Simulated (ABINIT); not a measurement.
# Equation of state of rutile-structure SiO2 (space group 136): energy against volume (ABINIT, PBE)

```
SiO2
1.0
    4.10568     0.00000     0.00000
    0.00000     4.10568     0.00000
    0.00000     0.00000     2.62252
Si O
2 4
Cartesian
  0.00000   0.00000   0.00000
  2.05284   2.05284   1.31126
  1.25634   1.25634   0.00000
  3.30917   0.79650   1.31126
  0.79650   3.30917   1.31126
  2.84934   2.84934   0.00000
```

Level of theory: PBE, norm-conserving pseudopotentials (PseudoDojo nc-sr-05 PBE standard) (plane waves; ABINIT). Settings: pseudos = [Si.upf, O.upf]; ecut = 1497 eV; occopt = 3; tsmear = 0.01 eV; ngkpt = 8 8 12; nshiftk = 1; shiftk = 0 0 0; potentials = PseudoDojo nc-sr-05 PBE standard; nband = 22; kptopt = 1; nstep = 80; tolvrs = 1e-11. The cell above is the first row's. The rows scale it uniformly. In all rows fractional positions and the k mesh are held. E is the free energy at the stated smearing, counted from the lowest row.

```csv
V (Å^3/atom),E (meV/atom)
7.368,?
7.528,28.86
7.688,12.13
7.848,2.75
8.008,0.00
8.169,3.22
8.329,11.81
```

The 6 complete rows are fitted with the third-order Birch-Murnaghan form, a cubic in V^(-2/3), E against V. With u = V^(-2/3) - 0.252, the rows have u = 0.008344, 0.004719, 0.001218, -0.002167, -0.005460, -0.008628. Least squares gives E = 1.049 + 1071.07·u + 269907·u² + 142124·u³. Residuals (row less fit): 0.000, 0.001, -0.004, 0.006, -0.004, 0.001; standard error 0.006 (degrees of freedom: 2). Its minimum lies at u = -0.001987, so V0 = (0.250013)^(-3/2) = 7.999. There d²E/du² = 538100 and d³E/du³ = 852700, so B0 = (4/9) × 7.999^(-7/3) × 538100 × 0.160218 = 299 GPa (the last factor turns the table's units into GPa), and B0' = 4 + (2/3) × 0.250013 × (852700)/538100 = 4.3. The program's pressures in the fitted runs (not shown) pass through zero at V = 8.00, 0.00 % from this V0.

Problem. Estimate the missing E (V = 7.368); what did the run itself give?

Solution. u = 0.012099, so E = 1.049 + 1071.07 × 0.012099 + 269907 × 0.012099² + 142124 × 0.012099³ = 53.770 meV/atom. The calculation gives 53.74 meV/atom, 0.030 meV/atom below the prediction (0.1 % of the range of E in the table). The row lies outside the fitted rows, so this is an extrapolation. From the scatter of the fitted rows alone, a prediction at this place has a standard error of 0.025 meV/atom, so the miss is 1.2 times that.

Carrying the step between the two nearest rows on in a straight line would have given 45.59, off by 8.15; series whose last step already gives the withheld value aren't shown. The scan was laid around a cell of about the measured size, scaled by a guess for this functional; axis ratios and inner coordinates come from that cell. This is stishovite, a high-pressure phase. The runs keep the symmetry of the cell, so they don't test it for distortions. The shape of the cell and the inner coordinates aren't relaxed, so V0 and B0 belong to this uniform scaling; a relaxed crystal lies no higher in energy and is usually softer (forces reach 0.45 eV/Å in these rows). 2 of the planned runs didn't end soundly and are left out. Cutoffs and mesh are single choices, not tested for convergence of this quantity. Series with a scatter that would blur these digits, or in which a gap closes, are not shown. Nor are scans whose minimum lies at an end fitted in this form.
